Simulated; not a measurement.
## A computed series for ZrSiO4: response to strain

Start from ZrSiO4 (space group I4_1/amd, No. 141; a = 6.616 Å, c = 5.977 Å). Axes: x, y, z lie along a, b, c of the conventional cell.

Strains are applied to the cell and any free atomic positions relax; under biaxial strain the out-of-plane vector relaxes too; under stress the whole cell relaxes.

Computed with PBEsol, PAW, 420 eV (scalar-relativistic without spin-orbit coupling).

Notes on the quantities. energy relative to the base: free energy F; band gap: an upper bound: an edge found on the path is not a true extremum; the base alone.

```tsv
change	energy relative to the base	band gap	volume per atom
base	0 meV/atom	4.71 eV	10.90 Å³
biaxial strain −3.21 %, plane normal [001], relaxed out of plane	[?]	4.95 eV	10.46 Å³
isotropic strain −2.18 %	[?]	5.07 eV	10.20 Å³
uniaxial stress, 1 GPa compression along x	+0.1 meV/atom	4.72 eV	10.88 Å³
```

**Question.** Complete the table.

**Answer.** 
- biaxial strain −3.21 %, plane normal [001], relaxed out of plane, energy relative to the base: +29 meV/atom
- isotropic strain −2.18 %, energy relative to the base: +35 meV/atom

Stability under load was not tested beyond the relaxation.
